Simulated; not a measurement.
Thickness series in MoTe2

Take MoTe2 in the 2H-MoS2 type structure (space group P6_3/mmc, No. 194; layered, stacked along the Cartesian z axis) as the base.

```
MoTe2
1.0
    3.49661     0.00000     0.00000
   -1.74831     3.02815     0.00000
    0.00000     0.00000    13.69583
Mo Te
2 4
Direct
  0.33333   0.66667   0.75000
  0.66667   0.33333   0.25000
  0.33333   0.66667   0.11732
  0.66667   0.33333   0.61732
  0.66667   0.33333   0.88268
  0.33333   0.66667   0.38268
```

Free-standing slabs (3 atom(s) a layer) normal to the stacking axis with 15 Å of vacuum; in-plane cell relaxed.

Levels (PAW): PBE-D3(BJ) (420 eV, no spin-orbit coupling); r2SCAN (500 eV, without spin-orbit coupling); HSE06 (420 eV, no spin-orbit coupling); PBE+SOC (420 eV, with spin-orbit coupling).

Band gaps by level, all at the geometries relaxed with PBE-D3(BJ):

```json
[
 {"case": "base", "PBE-D3(BJ)": "0.60 eV", "r2SCAN": "0.71 eV", "HSE06": "0.98 eV", "PBE+SOC": "0.59 eV"},
 {"case": "1 layer", "PBE-D3(BJ)": "1.19 eV", "r2SCAN": "1.27 eV", "HSE06": "1.63 eV", "PBE+SOC": "1.05 eV"},
 {"case": "2 layers", "PBE-D3(BJ)": "0.83 eV", "r2SCAN": "0.95 eV", "HSE06": "1.25 eV", "PBE+SOC": "0.83 eV"},
 {"case": "3 layers", "PBE-D3(BJ)": "0.72 eV", "r2SCAN": "0.86 eV", "HSE06": "1.12 eV", "PBE+SOC": "0.74 eV"}
]
```

Single points use the geometry relaxed with PBE-D3(BJ). HSE06 gaps are upper bounds (no full band path). The spin-orbit shifts are approximate. Spin-orbit coupling, missing from the scalar runs, can matter with Te. Stability against distortions was not tested. The program warned that a D3 coordination switch lies within reach, so dispersion energies are less smooth here.
